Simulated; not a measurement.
Data:

```xyz
2
Lattice="0.0000 2.8135 2.8135 2.8135 0.0000 2.8135 2.8135 2.8135 0.0000" Properties=species:S:1:pos:R:3 pbc="T T T"
W      1.4067     1.4067     1.4067
W      0.0000     0.0000     0.0000
```

A single point on hypothetical diamond W with a change (pressure 10 GPa), its geometry relaxed at that pressure with scalar-relativistic PBEsol (no spin-orbit coupling).

The single point is PBEsol with spin-orbit coupling. k-mesh 14×14×14 (Γ-centred); smearing 0.05 eV (Fermi–Dirac).

**Question.** Predict the pressure and band gap.

**Answer.** 
- Pressure: 10.4 GPa
- Band gap: zero

Single points use the geometry relaxed with PBEsol. Load acts through the strain it causes; cell and atoms are relaxed under it. No phonon test of stability was made. Competing high-pressure phases were not computed. The cell was made from W in the diamond structure (space group Fd-3m, No. 227; a hypothetical phase, not in the database extracts checked) by this change: pressure 10 GPa.
